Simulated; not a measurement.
Fe2P (P-62m, No. 189) was calculated with r²SCAN-D4 (plane waves, PAW).

Run with plane-wave cutoff 560 eV, 12×12×16 k mesh (along the axes of the cell as run), Fermi–Dirac smearing 0.05 eV, spin-polarised with parallel moments, scalar-relativistic PAW data made under PBE.

Properties against volume:

Shape and atoms are relaxed at each volume.

```csv
V (Å³/atom),P (GPa),moment (μB per cell of 9 atoms),c (Å),a (Å)
10.424,10.48,9.27,3.339,5.696
10.641,4.92,9.32,3.365,5.732
10.858,0.00,9.39,3.391,5.768
11.075,-4.34,9.48,3.417,5.804
11.292,-8.17,9.59,3.443,5.838
```

Note: the magnetic order was assumed, not searched for or taken from measurement; the bulk modulus comes from volumes at which shape and atoms were relaxed.
